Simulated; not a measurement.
Consider a 54-atom cell of (Mg,Zn)O started in the rock salt structure, site fractions Mg 0.889, Zn 0.111, short-range order 0.00 among the nearest mixed sites of the first mixed sublattice (0 is random, a negative value favours unlike neighbours), space group Fmm2 at the end, an ordered arrangement that its symmetry holds. Its start:

```xyz
54
Lattice="0.0000 6.3891 6.3892 6.3892 0.0000 6.3892 6.3892 6.3891 0.0000" Properties=species:S:1:pos:R:3 pbc="T T T"
Mg     0.0000     0.0013     0.0000
Mg     2.1360     2.1297     0.0000
Mg     4.2588     4.2533     0.0000
Mg     2.1304     0.0065     2.1304
Mg     4.2527     2.1297     2.1258
Mg     6.3904     4.2576     2.1297
Mg     4.2576     0.0031     4.2604
Mg     6.3944     2.1297     4.2592
Mg     8.5196     4.2529     4.2589
Mg     0.0051     2.1297     2.1300
Mg     2.1304     4.2529     2.1304
Mg     4.2576     6.3923     2.1289
Zn     2.1253     2.1297     4.2499
Mg     4.2576     4.2563     4.2604
Mg     6.3904     6.3910     4.2596
Zn     4.2692     2.1297     6.3892
Mg     6.3892     4.2581     6.3892
Mg     8.5207     6.3930     6.3892
Mg     0.0011     4.2576     4.2596
Mg     2.1304     6.3956     4.2589
Mg     4.2527     8.5189     4.2634
Mg     2.1315     4.2556     6.3892
Mg     4.2588     6.3952     6.3892
Mg     6.3861     8.5189     6.3892
Mg     4.2576     4.2563     8.5181
Mg     6.3904     6.3910     8.5189
Zn     8.5146     8.5189     8.5286
O      2.1282     2.1297     2.1012
O      4.2597     4.2602     2.1308
O      6.3886     6.3897     2.1298
O      4.2890     2.1297     4.2321
O      6.3886     4.2589     4.2594
O      8.5190     6.3611     4.2609
O      6.4166     2.1297     6.3892
O      8.5181     4.2607     6.3892
O     10.6486     6.3620     6.3892
O      2.1297     4.2875     4.2609
O      4.2597     6.3884     4.2584
O      6.3613     8.5189     4.2598
O      4.2594     4.2866     6.3892
O      6.3901     6.3892     6.3892
O      8.4905     8.5189     6.3892
O      6.3886     4.2589     8.5190
O      8.5190     6.3611     8.5176
O     10.6782     8.5189     8.5464
O      2.1288     6.3879     6.3892
O      4.2606     8.5189     6.3892
O      6.3901    10.6485     6.3892
O      4.2597     6.3884     8.5200
O      6.3613     8.5189     8.5186
O      8.5190    10.6767     8.5176
O      6.3886     6.3897    10.6487
O      8.5174     8.5189    10.6772
O     10.6489    10.6494    10.6477
```

The mixing enthalpy is taken against the end members in the rock salt type (which need not be the stable form of ZnO), relaxed in the same cell and mesh.

The numbers are results of PBE (plane waves to 420 eV, PAW), not measurements. Scalar-relativistic, without spin–orbit coupling; PBE gaps are too small against experiment. Its k-point mesh 3×3×3, Fermi–Dirac width 0.01 eV.

Problem. Predict the alloy's volume, bond lengths, mixing enthalpy and gap.

Solution. 
* **volume per atom**: 9.68 Å³
* **Mg–O bonds (within 1.22 times the sum of covalent radii)**: 2.128 Å on average, from 2.102 to 2.138 (144)
* **O–Zn bonds (within 1.22 times the sum of covalent radii)**: 2.156 Å on average, from 2.142 to 2.164 (18)
* **mixing enthalpy per site of the mixed sublattice**: -4 meV
* **departure of the mean lattice parameter from Vegard's line**: under 0.15 %, inside the noise of the relaxations
* **PBE gap over the mesh and listed points off it**: 3.61 eV
